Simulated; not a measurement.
Bond-angle distributions (per cent of the angles at each element, bins of 10°) of a relaxed model of amorphous Al40O60 at 3.07 g/cm³. All values below come from PBE, scalar-relativistic without spin-orbit coupling (plane waves to 420 eV, PAW).

It comes from a melt-quench run on a machine-learned potential (CHGNet), relaxed afterwards by DFT. O atoms were pushed apart under 1.9 Å during the dynamics, to hinder bonds among them. The hot cell started wider than the set density and was brought back towards it in steps. It is the lowest in DFT energy of 8 quenches. It is a model cell: composition and starting density were chosen by hand, and all elements were melted together. No dispersion term was used. Its density started from a set value of 3.10 and ended at 3.07 g/cm³. Cooling (nominally 550 K/ps over its main leg) ran many orders faster than in experiment, which tends to leave more defects and strain. One small periodic cell is one sample of the glass; other quenches scatter about these values. Volume and shape were free in the relaxation.

Cut-offs for bonds: Al-Al 2.66 Å, Al-O 2.26 Å, O-O 1.58 Å. Two cations that share two anions don't count as bonded, nor two that share one unless they lie closer than Al-Al 2.59 Å.

```csv
angle (°),at Al,at O
50-60,0,0
60-70,0,0
70-80,5,1
80-90,18,6
90-100,22,19
100-110,21,12
110-120,12,21
120-130,6,21
130-140,3,8
140-150,4,10
150-160,3,1
160-170,4,1
170-180,1,0
```

They go with these counts of neighbours within the cut-offs, cation contacts included: Al mean 4.6, most often 5; O mean 3.1, most often 3.
